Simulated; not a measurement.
**Element substitutions in Cs**

Take Cs in the bcc (W type) structure (space group Im-3m, No. 229; a = 6.010 Å) as the base.

Each row replaces one element on all its sites; cell and atoms are relaxed.

Levels (PAW, earlier PAW set): PBEsol (420 eV, scalar-relativistic without spin-orbit coupling); r2SCAN (500 eV, without spin-orbit coupling); PBEsol+SOC (420 eV, with spin-orbit coupling).

Pressures by level, all at the geometries relaxed with PBEsol:

```csv
case,PBEsol,r2SCAN,PBEsol+SOC
base,0.0 GPa,0.3 GPa,0.0 GPa
Cs → Ca,0.0 GPa,?,0.0 GPa
Cs → Ba,0.0 GPa,1.1 GPa,0.0 GPa
Cs → Sr,0.0 GPa,1.1 GPa,0.0 GPa
```

**Question.** Some entries are withheld; estimate them.

**Answer.** 
- Cs → Ca, r2SCAN: 1.3 GPa

Single points use the geometry relaxed with PBEsol. Their cutoffs differ, which shifts pressures a little. Differences between runs with and without spin-orbit coupling are approximate. Whether these cells are dynamically stable was not tested. The runs without spin-orbit coupling are not spin-polarised. This is not the structure that Ca has at room temperature and ambient pressure. This is not the structure that Sr has at room temperature and ambient pressure.
